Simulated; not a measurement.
Input:

```yaml
crystal:
  lattice:
    - [4.16753, 0.00000, 0.00000]
    - [-2.08376, 3.60918, 0.00000]
    - [0.00000, 0.00000, 6.80319]
  atoms:
    - { symbol: Cd, position: [0.66667, 0.33333, 0.00028] }
    - { symbol: Cd, position: [0.33333, 0.66667, 0.50028] }
    - { symbol: Se, position: [0.66667, 0.33333, 0.62492] }
    - { symbol: Se, position: [0.33333, 0.66667, 0.12492] }
```

No spin polarisation.

The values are results of an electronic-structure code, PBE, PAW, cutoff 420 eV, spin-orbit coupling left out, not measurements. Γ-centred 9×9×5 mesh, Fermi–Dirac width 0.05 eV.

Problem. What is the computed space group?

Solution. P6_3mc (No. 186).

Problem. Estimate the valence-band top at Γ (three highest levels, from the VBM).

Solution. 0.00, 0.00, -0.07 eV.

Problem. What band gap does the calculation give?

Solution. 0.87 eV.

Problem. Predict the width of the top valence band.

Solution. 2.03 eV.

Each relaxation kept the symmetry of its starting cell; stability was not tested. The cell is wurtzite CdSe held under compression (computed pressure about 9.6 GPa), with only the atoms relaxed, and may lie outside the range where this phase exists.
